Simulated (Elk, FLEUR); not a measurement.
Code comparison for Gd2CCl (R-3m, 4 atoms in the cell)

Self-consistent single point.

```
CELL_PARAMETERS angstrom
      1.84854     1.06725     6.85772
     -1.84854     1.06725     6.85772
      0.00000    -2.13450     6.85772
ATOMIC_POSITIONS crystal
  Gd 0.77052 0.77052 0.77052
  Gd 0.22948 0.22948 0.22948
  C  0.50000 0.50000 0.50000
  Cl 0.00000 0.00000 0.00000
```
Moments meant for the start (each program seeds them in its own way; μB, in the order of the atoms Gd Gd C Cl): 7.0 7.0 0.0 0.0.

All programs got the same cell, k-point mesh and kind of occupations, and the same starting moments (in Elk's words: spinpol = true; swidth = 0.00499791 Ha); potentials, basis and cutoffs are each program's usual ones.

```csv
code,model,size of the net moment (μB/atom),cutoff
Elk,"PBEsol, all-electron FP-LAPW, Elk's shipped species files, APW+lo basis with extra local orbitals",3.54,rgkmax 7.5
FLEUR,"PBEsol, all-electron FLAPW (FLEUR), scalar-relativistic valence",3.55,Kmax 3.8 1/bohr
```

The spread over the programs that give each value: size of the net moment within 0.01 μB/atom.

The starting cell comes from a database of computed structures (which also holds hypothetical and non-ambient phases and stackings), without a prior relaxation at this level. On Elk's run: Spin-orbit coupling is off. The magnetic order is the one reached from the typed start; others were not searched systematically. With U or open f shells several self-consistent states can exist. The f electrons are in the valence without U or exact exchange, which can misplace them near the Fermi level. Spin-orbit terms, which matter for f shells, are left out. Values depend on the basis (sphere radii, cutoffs, local orbitals), which need not be converged.

Problem. Why do the programs differ, and what cannot be compared?

Solution. Differences of this kind can come from the potentials, where these differ, and from what each basis and cutoff leave unconverged. The zero of total energies and Fermi levels follows the potentials and each program's conventions, so they are not compared here. Elk and FLEUR treat all electrons, but the usual bases taken here (sphere radii, linearisation, local orbitals, empty states) were not tested for convergence, so the values are no reference for the others. Site moments depend on each program's spheres or projections; the total moment of the cell does not.

Left out of this page: unnamed code (with a known weakness of the program); Quantum ESPRESSO (stopped by limits of time or memory).
